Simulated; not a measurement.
Cell and atoms of liquid or glassy (it is in mid-quench) Si$_{18}$B$_{8}$C$_{12}$N$_{26}$: The frame is taken from the quench, at a set temperature of 2392 K (mean kinetic temperature of the ramp that ends there 2767 K), run with the CHGNet potential and a short-range wall. N atoms were pushed apart under 1.9 Å during the dynamics, to hinder bonds among them. The volume is set by the preparation, not predicted. It is a model cell: composition and starting density were chosen by hand, and all elements were melted together. Levels lie close to the Fermi energy in this frame, and no moments were tried. The stretch lasted under a few ps.

```yaml
crystal:
  lattice:
    - [9.39974, 0.00000, 0.00000]
    - [0.00000, 9.39974, 0.00000]
    - [0.00000, 0.00000, 9.39974]
  atoms:
    - { symbol: Si, position: [0.37598, 0.63604, 0.71821] }
    - { symbol: Si, position: [0.84542, 0.28690, 0.00948] }
    - { symbol: Si, position: [0.90106, 0.37511, 0.45849] }
    - { symbol: Si, position: [0.78308, 0.62154, 0.45438] }
    - { symbol: Si, position: [0.01693, 0.42591, 0.17222] }
    - { symbol: Si, position: [0.52774, 0.43057, 0.44991] }
    - { symbol: Si, position: [0.35924, 0.06001, 0.03979] }
    - { symbol: Si, position: [0.65064, 0.84836, 0.09884] }
    - { symbol: Si, position: [0.20394, 0.33611, 0.44963] }
    - { symbol: Si, position: [0.09832, 0.26067, 0.92841] }
    - { symbol: Si, position: [0.86768, 0.12728, 0.21664] }
    - { symbol: Si, position: [0.29208, 0.87978, 0.36083] }
    - { symbol: Si, position: [0.31922, 0.18557, 0.68704] }
    - { symbol: Si, position: [0.56015, 0.30881, 0.12288] }
    - { symbol: Si, position: [0.55364, 0.68664, 0.46076] }
    - { symbol: Si, position: [0.41123, 0.65329, 0.23210] }
    - { symbol: Si, position: [0.67585, 0.53541, 0.89772] }
    - { symbol: Si, position: [0.65928, 0.72319, 0.76371] }
    - { symbol: B, position: [0.31495, 0.35246, 0.15963] }
    - { symbol: B, position: [0.30324, 0.61178, 0.48469] }
    - { symbol: B, position: [0.90343, 0.11378, 0.48462] }
    - { symbol: B, position: [0.95842, 0.63017, 0.28895] }
    - { symbol: B, position: [0.38130, 0.87503, 0.87052] }
    - { symbol: B, position: [0.20673, 0.09887, 0.34283] }
    - { symbol: B, position: [0.72956, 0.99790, 0.76454] }
    - { symbol: B, position: [0.02351, 0.25534, 0.64334] }
    - { symbol: C, position: [0.60792, 0.18880, 0.52015] }
    - { symbol: C, position: [0.26716, 0.96235, 0.62483] }
    - { symbol: C, position: [0.80628, 0.85416, 0.27534] }
    - { symbol: C, position: [0.73481, 0.26328, 0.16253] }
    - { symbol: C, position: [0.38853, 0.71979, 0.55692] }
    - { symbol: C, position: [0.84891, 0.86856, 0.75104] }
    - { symbol: C, position: [0.54854, 0.95573, 0.95652] }
    - { symbol: C, position: [0.89006, 0.14777, 0.62789] }
    - { symbol: C, position: [0.34450, 0.87236, 0.53890] }
    - { symbol: C, position: [0.38262, 0.51672, 0.94822] }
    - { symbol: C, position: [0.00214, 0.20297, 0.08908] }
    - { symbol: C, position: [0.31272, 0.63713, 0.99165] }
    - { symbol: N, position: [0.23865, 0.00611, 0.22900] }
    - { symbol: N, position: [0.77345, 0.12557, 0.70446] }
    - { symbol: N, position: [0.65837, 0.73189, 0.95282] }
    - { symbol: N, position: [0.93120, 0.49494, 0.31315] }
    - { symbol: N, position: [0.72385, 0.60262, 0.64324] }
    - { symbol: N, position: [0.19384, 0.35759, 0.24478] }
    - { symbol: N, position: [0.33784, 0.45895, 0.49675] }
    - { symbol: N, position: [0.48702, 0.45833, 0.21796] }
    - { symbol: N, position: [0.56303, 0.24177, 0.40949] }
    - { symbol: N, position: [0.14851, 0.25669, 0.75212] }
    - { symbol: N, position: [0.40523, 0.24152, 0.07655] }
    - { symbol: N, position: [0.30452, 0.97411, 0.75489] }
    - { symbol: N, position: [0.94329, 0.85205, 0.66469] }
    - { symbol: N, position: [0.72149, 0.42973, 0.50673] }
    - { symbol: N, position: [0.91759, 0.20077, 0.38121] }
    - { symbol: N, position: [0.50221, 0.76489, 0.78153] }
    - { symbol: N, position: [0.29032, 0.73869, 0.91228] }
    - { symbol: N, position: [0.27767, 0.68190, 0.33542] }
    - { symbol: N, position: [0.19950, 0.15277, 0.47437] }
    - { symbol: N, position: [0.87273, 0.94274, 0.21579] }
    - { symbol: N, position: [0.86908, 0.73642, 0.33440] }
    - { symbol: N, position: [0.93814, 0.45363, 0.99801] }
    - { symbol: N, position: [0.05030, 0.39113, 0.55878] }
    - { symbol: N, position: [0.61604, 0.99647, 0.85669] }
    - { symbol: N, position: [0.47364, 0.46167, 0.84584] }
    - { symbol: N, position: [0.57838, 0.75565, 0.26680] }
```

Method: PBE, scalar-relativistic without spin-orbit coupling (plane waves to 420 eV, PAW). Sampling: the zone centre alone; Fermi-Dirac width 0.1 eV; no spin polarisation. One k-point is coarse where levels lie close to the Fermi energy, as here: forces can move by some tenths of an eV/Å on a denser mesh.

Question: What static pressure (without the ions' kinetic part) does the frame have on this sampling and cutoff?

Answer: 5.32 GPa

Question: Which atoms bear the largest forces, and how large is the r.m.s. force component?

Answer: N54 (8.95 eV/Å along [-0.97, 0.23, -0.07]), N58 (8.86 eV/Å along [0.53, 0.83, -0.19]), Si16 (7.33 eV/Å along [0.55, -0.43, -0.71]), Si18 (6.73 eV/Å along [0.93, 0.30, -0.21]), C38 (5.81 eV/Å along [0.64, -0.46, 0.61]), C29 (5.59 eV/Å along [-0.40, -0.87, 0.28]), N55 (5.49 eV/Å along [-0.23, 0.74, -0.63]), Si1 (5.32 eV/Å along [0.21, -0.12, 0.97]). The r.m.s. component is 2.22 eV/Å.
